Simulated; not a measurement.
The band gap in a series of structures.

Cell A: ZnO (wurtzite, P6₃mc), 4 atoms in the cell, k-point mesh 12×12×8 on the run's own vectors.
```
CELL_PARAMETERS angstrom
      3.27991     0.00000     0.00000
     -1.63996     2.84049     0.00000
      0.00000     0.00000     5.29421
ATOMIC_POSITIONS crystal
  Zn 0.66667 0.33333 0.50062
  Zn 0.33333 0.66667 0.00062
  O  0.66667 0.33333 0.87969
  O  0.33333 0.66667 0.37969
```

Cell B: MgO (rock salt, Fm-3m), 2 atoms in the cell, k-point mesh 14×14×14 on the run's own vectors.
MgO is modelled in the cubic space group Fm-3m (No. 225), the rock salt structure, Pearson symbol cF8. Cell: a = b = c = 4.2544 Å, α = β = γ = 90.00°. Mg on 4a sees 6 O at 2.127 Å (octahedral). O on 4b has 6 Mg at 2.127 Å (octahedral). (Neighbours: up to the widest gap in distance over summed covalent radii, below 1.35, at either atom; cation-cation and far metal-metal contacts left out.)
(The calculation used a cell of 2 atoms; values per cell refer to that cell.)

All numbers come from an electronic-structure code, plane waves with PAW, its PAW set soft_1, cutoff 420 eV, 500 eV for r2SCAN. The structures are at rest with PBE; other levels are single points on them. Neutral cells; Fermi-Dirac smearing of at most 0.05 eV in the solids, energies taken to zero width. The lattices are those relaxed with PBE, so at other levels the solids can be strained, which adds to the spread. A dispersion term ran beside these levels; it doesn't touch the electrons. Gaps are highest filled to lowest empty Kohn-Sham level on the run's k-point mesh, states of defects and surfaces included; edges off the mesh make the true gap smaller, and under 0.08 eV counts as none; a gap is called direct where the least direct separation is within 0.02 eV of it.

Problem. Predict the band gap (eV) of each cell with PBE.

Solution. 
```csv
system,PBE
A,0.74 (direct)
B,4.46 (direct)
```

With PBE the value of B exceeds that of A by 3.72 eV.

Problem. Does the picture change with the functional?

Solution. 
```
cell         r2SCAN
----  -------------
A     1.17 (direct)
B     5.35 (direct)
```

With r2SCAN the value of B exceeds that of A by 4.18 eV.
